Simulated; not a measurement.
Data:

Host crystal: wurtzite AlN, with a band gap (PBE, scalar-relativistic without spin-orbit coupling).

End structure of NH2 on the 1x1 (10-10) surface of wurtzite AlN (cut with top plane Al + N), one in a 2x1 cell, started at the site 'top Al':

```xyz
35
Lattice="6.2605 0.0000 0.0000 0.0000 5.0182 0.0000 0.0000 0.0000 28.5000" Properties=species:S:1:pos:R:3 pbc="T T T"
Al     1.5651     5.1306     9.9987
Al     4.6954     5.1306     9.9987
N      1.5651     1.8725     9.7801
N      4.6954     1.8725     9.7801
Al     0.0000     2.4583    10.5518
Al     3.1303     2.4583    10.5518
N      0.0000     4.3731    10.6282
N      3.1303     4.3731    10.6282
Al     0.0000     5.0106    12.4874
Al     3.1303     5.0106    12.4874
N      0.0000     1.8946    12.4474
N      3.1303     1.8946    12.4474
Al     1.5651     2.4809    13.3250
Al     4.6954     2.4809    13.3250
N      1.5651     4.3993    13.3470
N      4.6954     4.3993    13.3470
Al     1.5651     4.9963    15.1682
Al     4.6954     4.9989    15.1674
N      1.5651     1.8904    15.1454
N      4.6954     1.8972    15.1564
Al     0.0141     2.4956    16.0310
Al     3.1162     2.4956    16.0310
N      0.0020     4.4040    16.0508
N      3.1282     4.4040    16.0508
Al    -0.0329     4.9885    17.9109
Al     3.1632     4.9885    17.9109
N      0.0050     1.8755    17.8614
N      3.1253     1.8755    17.8614
Al     1.5651     2.4431    18.7923
Al     4.6954     2.6230    18.4638
N      1.5651     4.3152    18.6030
N      4.6954     4.3855    18.7377
N      1.5651     1.5467    20.4155
H      2.3905     1.1997    20.8989
H      0.7398     1.1997    20.8989
```

Model: 35-atom slab, 8.9 Å thick at the start under the adsorbate (thin: gaps and levels are the slab's own), 3x3x1 mesh, Fermi-Dirac 0.01 eV, dipole correction, single point; on the structure that PBE left under its start's symmetry; spin-polarised, ending with about 1.0 μB a cell; orders that need a larger cell were not tried, no spin-orbit, no U, no dispersion correction. The program's check for a lower electronic state was not made. It is one chosen start, not shown to be the lowest state of the adsorbate.

A negative adsorption energy means that the adsorbate is more stable on the surface than in its reference.

Problem. Give the change of the step from the bottom to the top vacuum level, against the clean slab at the level HSE06, at the PBE geometry and the start's symmetry.

Solution. -0.23 eV

Problem. What is the computed adsorption energy against NH3(g) − ½ H2(g) at the same level (HSE06, at the PBE geometry and the start's symmetry)?

Solution. 0.34 eV
